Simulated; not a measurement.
# Defect calculation: N interstitial in epsilon TaN

All values below come from PBE, PAW (plane waves to 420 eV). Cell and caveats: 72-site cell; 4×4×4 Γ-centred k-points; start: void with 4Ta nearest; no spin–orbit coupling; not converged in cell size; the relaxation kept the symmetry of the starting site; relaxed from one start, so a lower configuration may exist; flagged in the runs: a host that isn't quite at rest in this cell.

Neighbours after relaxation, in Å: of the N atom: Ta 2.01, Ta 2.01, Ta 2.02, Ta 2.02.

Formation energies E_f are those of the neutral cell. Chemical conditions: N-rich (Δμ(N) = -0.67 eV, bounded by Ta3N5 (Cmcm); only phases computed here count, gases as isolated molecules at 0 K); Ta-rich (Δμ(N) = -1.91 eV, bounded by Ta2N (P-31m); only phases computed here count, gases as isolated molecules at 0 K). Reference phases: N: N2 molecule in a box.

The name describes the start; the neighbours show where the atoms ended.

```
charge         moment (μB)  point group  largest move off a lattice site (Å)  E_f, N-rich (eV)  E_f, Ta-rich (eV)
------  ------------------  -----------  -----------------------------------  ----------------  -----------------
0       not spin-polarised          C2v                                 0.09              1.34               2.59
```

Point groups are those of the whole cell at tolerances of 0.03 and 0.1 Å ("near" where only the looser one holds); none is given for unsettled states.

Flagged in the runs: a host that isn't quite at rest in this cell.
